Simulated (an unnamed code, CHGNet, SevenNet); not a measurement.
## Tetragonal perovskite PbTiO3, elastic constant C13

Reference value: 70 GPa (measured, room temperature, not corrected to a static lattice; as tabulated in arXiv:0803.1729).

| level (code) | value (GPa) | cell (Å³/atom) |
|---|---|---|
| CHGNet-r²SCAN (CHGNet) | 60.7 | 12.86 |
| SevenNet-l3i5 (SevenNet) | ___ | 14.14 |
| LDA (unnamed code) | 90.0 | 12.05 |
| PBE (unnamed code) | 44.7 | 14.10 |
| PBEsol (unnamed code) | 72.0 | 12.71 |
| r²SCAN (unnamed code) | ___ | 13.25 |
| HSE06 (unnamed code) | 50.2 | 13.59 |

Task: Complete the blanks.

Result: 
- SevenNet-l3i5 (SevenNet), value (GPa): 43.2
- r²SCAN (unnamed code), value (GPa): 64.9

Differences against the reference: CHGNet-r²SCAN -13.3 %, SevenNet-l3i5 -38 %, LDA +29 %, PBE -36 %, PBEsol +2.9 %, r²SCAN -7.3 %, HSE06 -28 %.

The reference is not for a static lattice or low temperature, so close values are not ranked against it. Off by more than 25 % (a bound picked here): SevenNet-l3i5 (-38 %), LDA (+29 %), PBE (-36 %), HSE06 (-28 %).

The measured value isn't corrected to a static lattice, so vibrations enter the comparison.  Density-functional levels without +SOC have no spin–orbit coupling. Each level is taken at its own relaxed cell. Cutoffs differ between the levels. The unnamed code's density-functional and Hartree–Fock values are scalar-relativistic unless marked +SOC, with PAW data made under PBE.

Machine-learned potentials (CHGNet-r²SCAN, SevenNet-l3i5) are trained on DFT data, which may include these solids.

Differences are worked out from the printed values.
